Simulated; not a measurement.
For HfTe2 (model structure, started from the CdCl2 type, R-3m, No. 166, 3 atoms in the cell), LDA (PAW) gives:

| Quantity | Result |
|---|---|
| lattice constant a | 3.836 Å |
| lattice parameter c | 20.411 Å |
| cohesive energy | 5.49 eV/atom |

What does PBE-D3(BJ) (plane waves, PAW) give for the same quantities?


- lattice constant a: 3.890 Å (goes up by 1.4 %)
- lattice parameter c: 20.496 Å (goes up by 0.4 %)
- cohesive energy: 4.98 eV/atom (falls by 0.51 eV/atom)

Changes are worked out from the printed values.

Unless a cell is named, each level is at its own relaxed cell (LDA 28.89, PBE-D3(BJ) 29.85 Å³/atom).

Levels without +SOC leave out spin–orbit coupling, which shifts energies and cells of such heavy elements.

The program's density-functional and Hartree–Fock values are scalar-relativistic unless marked +SOC, with PAW data made under PBE.

A model structure was made by putting elements into a prototype or built by hand; it is no filed structure, need not be a known phase, and can be a saddle point held by its symmetry.

The program is an electronic-structure code.
